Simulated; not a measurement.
Effect of biaxial strain +3.00 %, plane normal [001], relaxed out of plane on CdF2

The reference is CdF$_{2}$ in the fluorite structure (space group Fm-3m, No. 225; a = 5.3840 Å). Axes: x, y, z lie along the cube axes.

Modification: biaxial strain +3.00 %, plane normal [001], relaxed out of plane (Cartesian); in-plane vectors clamped, the third vector and the atoms free.

Level of theory: PBEsol (plane waves to 420 eV, PAW, scalar-relativistic without spin-orbit coupling). k-mesh 11×11×11 (Γ-centred); smearing 0.05 eV (Fermi–Dirac).

```json
[
 {"quantity": "volume per atom", "base": "13.01 Å³", "changed": "13.50 Å³", "shift": "+0.499 Å³"},
 {"quantity": "space group", "base": "Fm-3m (No. 225)", "changed": "I4/mmm (No. 139)", "shift": "–"},
 {"quantity": "shortest interatomic distance", "base": "4.406 bohr", "changed": "4.464 bohr", "shift": "+0.058 bohr"},
 {"quantity": "energy relative to the base (free energy F)", "base": "0 meV/atom", "changed": "+14 meV/atom", "shift": "+14 meV/atom"},
 {"quantity": "pressure (mean of the normal stresses, compression positive)", "base": "0.0 kbar", "changed": "-37.4 kbar", "shift": "-37.4 kbar"},
 {"quantity": "band gap", "base": "2.94 eV", "changed": "2.72 eV", "shift": "-0.22 eV"},
 {"quantity": "gap character", "base": "–", "changed": "indirect, X–R (71 % along) → Γ", "shift": "–"},
 {"quantity": "electron mass", "base": "0.37 mₑ (at Γ)", "changed": "0.37 mₑ (at Γ)", "shift": "–"},
 {"quantity": "out-of-plane strain", "base": "–", "changed": "-2.12 %", "shift": "–"},
 {"quantity": "ratio −ε⊥/ε∥", "base": "–", "changed": "0.71", "shift": "–"},
 {"quantity": "mean in-plane stress (compression positive)", "base": "–", "changed": "-5.6 GPa", "shift": "–"}
]
```

Masses are band curvatures over ±0.01 Å⁻¹ around the edge. No phonon test of stability was made. Labels are those of the standard path for the cell's own space group.

The program is a first-principles code.
